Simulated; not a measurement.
An input for Pb 3C with intrinsic stacking, 8 layers:

Input:
```yaml
crystal:
  lattice:
    - [3.562083412, 0.000000028, -0.000000021]
    - [-1.781041732, 3.084854712, 0.000000029]
    - [-0.000000139, 0.000000139, 23.267431027]
  atoms:
    - { symbol: Pb, position: [0.0, 0.0, 0.0] }
    - { symbol: Pb, position: [0.3333333, 0.6666667, 0.125] }
    - { symbol: Pb, position: [0.6666667, 1.3333333, 0.25] }
    - { symbol: Pb, position: [0.0, 0.0, 0.375] }
    - { symbol: Pb, position: [0.3333333, 0.6666667, 0.5] }
    - { symbol: Pb, position: [0.6666667, 1.3333333, 0.625] }
    - { symbol: Pb, position: [0.0, 0.0, 0.75] }
    - { symbol: Pb, position: [0.3333333, 0.6666667, 0.875] }
basis:
  ecutwfc: 420
  ecutrho_ratio: 4
  xc_grid: 2
kpoints:
  mp_grid: { grid: [21, 21, 3] }
hamiltonian:
  xc: pbe
  dispersion: none
  pseudopotentials: { kind: paw }
scf:
  n_extra_bands: 22
  occupations: { method: fermi_dirac, width: 0.05 }
output:
  forces: true
  stress: true
relax:
  f_tol: 0.01
  max_steps: 60
  cell: { fix: [a, b, gamma], stress_tol: 0.03 }
```

Calculation: PBE (plane waves to 420 eV, PAW). No spin–orbit coupling. Its k-point mesh 21×21×3, Fermi–Dirac width 0.05 eV.

Q: What does the end of the output print (band table and long remarks left out, numbers rounded to eight decimals)?

A: 
```
SCF converged after 4 iterations
Free energy (F): -95251.307374 eV
Harris-Foulkes:  -95251.307374 eV  (|F-HF|=0.00e0)
Internal energy: -95251.271987 eV  (E = F + TS)
E sigma→0 (E₀):  -95251.289680 eV
Entropy (-TS):   -0.035387 eV (-4.423 meV/atom)
Fermi energy:    10.166308 eV
--- Per-component energies (eV) ---
  E_band       = -380.250560
  E_kinetic    = 2306.299096
  E_local      = -8419.950394  (includes V_loc(G=0)·N_el)
  E_nonlocal   = 2796.145733
  E_hartree    = 3335.297293
  E_xc         = -1764.281503
  E_vxc        = -1057.240856  (∫ρ·V_xc dr)
  E_paw        = -83243.383079  (= ΣΔE_a)
  E_vpaw       = -2676.098995  (= ΣTr[D̂ρ^β])
  E_aug_tail   = 0.000400  (compensation charges beyond the density's cutoff)
  E_ewald      = -10261.399533
  E_smearing   = -0.035387  (= −TS)
  E_closure    = 0.000000  (closes the sum)
  Σ components = -95251.307374   (vs F -95251.307374, Δ=0.00e0)
--- Forces (eV/Å), atoms counted from 1 ---
  atom   1  Pb    0.00000000    0.00000000     0.00199157
  atom   2  Pb     0.00000000     0.00000000    -0.00094897
  atom   3  Pb     0.00000000     0.00000000    -0.00029686
  atom   4  Pb    0.00000000    0.00000000     0.00164174
  atom   5  Pb     0.00000000     0.00000000    -0.00164174
  atom   6  Pb    0.00000000    0.00000000     0.00029686
  atom   7  Pb    0.00000000    0.00000000     0.00094897
  atom   8  Pb     0.00000000     0.00000000    -0.00199157
  max |Σ_I F_I| component: 2.31e-18 eV/Å
--- Stress (GPa, compression-positive) ---
       -0.178392      0.000000      0.000000
       0.000000      -0.178392      0.000000
       0.000000      0.000000      -0.000742
  P = ⅓ Tr σ = -0.1192 GPa (-1.192 kbar)
--- Relaxed structure (3 steps of the walk, 3 accepted, 1 SCFs on fresh bases) ---
  F+E_penalty+E_count = -95251.30737384 eV   max|allowed force component| = 1.992e-3 eV/Å   (the final SCF, on the basis selected at the relaxed cell)
  cell:  # Å, volume = 256.6260 Å³
    - [3.56208341, 2.90111073e-8, 0.0]
    - [-1.78104173, 3.08485471, 0.0]
    - [0.0, 0.0, 23.35403215]
  atoms:
    - { symbol: Pb, position: [0.0, 0.0, 0.00076749] }
    - { symbol: Pb, position: [0.33333333, 0.66666667, 0.12562021] }
    - { symbol: Pb, position: [0.66666667, 1.33333333, 0.24969727] }
    - { symbol: Pb, position: [0.0, 0.0, 0.37500923] }
    - { symbol: Pb, position: [0.33333333, 0.66666667, 0.49999077] }
    - { symbol: Pb, position: [0.66666667, 1.33333333, 0.62530273] }
    - { symbol: Pb, position: [0.0, 0.0, 0.74937979] }
    - { symbol: Pb, position: [0.33333333, 0.66666667, 0.87423251] }
```

Cost: around 3 core-minutes (rough).
